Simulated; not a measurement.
## Step by step: reaction energy

We look at the reaction energy. Reaction: TiO2 (rutile) + CaO (rock salt) → CaTiO3 (Pnma). A negative value means that the right-hand side lies lower.

CaTiO3 (Pnma), 20 atoms in the cell; spin state with PBE: run without spin. Conventional cell: a = 5.4978 Å, b = 7.6807 Å, c = 5.3955 Å, α = β = γ = 90.00°.

TiO2 (rutile, P4₂/mnm), 6 atoms in the cell; spin state with PBE: run without spin. Conventional cell: a = b = 4.6436 Å, c = 2.9637 Å, α = β = γ = 90.00°.

CaO (rock salt, Fm-3m), 2 atoms in the cell. Conventional cell: a = 4.8301 Å, b = 4.8301 Å, c = 4.8301 Å, α = 90.00°, β = 90.00°, γ = 90.00°.

The program with PAW potentials; structures come from PBE relaxations, nuclei static, no net charge. The program runs with its PAW set soft_1. Other levels take these structures. The lattices are those relaxed with PBE, so at other levels the solids can be strained, which adds to the spread. Larger cells are relaxed from a start prepared with the learned potential CHGNet, on a coarser mesh till forces fall under 0.03 eV/Å, which some starts already meet. Space groups of crystals are read within 0.01 Å.

Total energies of the cells in eV, at zero smearing width. They compare only within one column; the weights balance every element.

```tsv
cell	atoms	weight	PBE+D3(BJ)	LDA
CaTiO3 (Pnma)	20	+1	-24113.93424	-23590.38808
TiO2 (rutile)	6	−2	-7278.77620	-7130.27409
CaO (rock salt)	2	−4	-2388.26494	-2331.58914
```

PBE+D3(BJ): (-24113.93424) − 2 × (-7278.77620) − 4 × (-2388.26494) = -3.322 eV; dividing by 4 gives -0.83 eV.

LDA: (-23590.38808) − 2 × (-7130.27409) − 4 × (-2331.58914) = -3.483 eV; dividing by 4 gives -0.87 eV.

What follows from the PBE+D3(BJ) value: Per mole of the reaction as written, -0.831 eV × 96.485 = -80.2 kJ.
